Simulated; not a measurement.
The parent structure is CrAs in the NiAs type structure (space group P6_3/mmc, No. 194; a = 3.575 Å, c = 5.520 Å; ferromagnetic; relaxed with 0.1 eV smearing). Axes: x lies along a and z along c of the hexagonal cell.

The values are results of PBEsol, spin-orbit coupling left out, not measurements.

Base values:

- Space group: P6_3/mmc (No. 194)
- Shortest interatomic distance: 2.483 Å
- Pressure: 0.0 GPa

One thing is altered: uniaxial strain ε_yy = −0.78 %, all other strain components held at zero; the atoms relax in the strained cell.

### Question
Predict the new space group.

### Answer
The space group becomes Cmcm (No. 63) (base: P6_3/mmc (No. 194)).

### Question
How does this affect the shortest interatomic distance?

### Answer
The shortest interatomic distance shrinks by 0.008 Å to 2.474 Å.

### Question
Estimate the effect on the largest internal atomic displacement.

### Answer
The largest internal atomic displacement comes out as 0.006 Å.

### Question
What does the calculation give for the pressure after the change?

### Answer
The pressure goes from zero to 0.9 GPa.

Magnetic state unchecked against other starts. Relaxations keep the symmetry of their start, so a distortion to a lower symmetry or another phase is not found.
